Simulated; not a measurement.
Pt: response to strain

Take Pt in the fcc (Cu type) structure (space group Fm-3m, No. 225; a = 3.972 Å; relaxed with 0.1 eV smearing) as the base. Axes: x, y, z lie along the cube axes.

Strains are applied to the cell and any free atomic positions relax; under biaxial strain the out-of-plane vector relaxes too.

All numbers come from an electronic-structure code, PBE, PAW, cutoff 420 eV, no spin-orbit coupling.

Candidates:
(a) biaxial strain −0.50 %, plane normal [001], relaxed out of plane
(b) biaxial strain +2.00 %, plane normal [001], relaxed out of plane
(c) biaxial strain −3.00 %, plane normal [001], relaxed out of plane

Notes on the quantities. energy relative to the base: free energy F.

Order them by energy relative to the base, highest first.

(c) biaxial strain −3.00 %, plane normal [001], relaxed out of plane (+23 meV/atom), (b) biaxial strain +2.00 %, plane normal [001], relaxed out of plane (+7.3 meV/atom), (a) biaxial strain −0.50 %, plane normal [001], relaxed out of plane (+0.6 meV/atom)

Stability against distortions was not tested. All final runs are without spin polarisation.
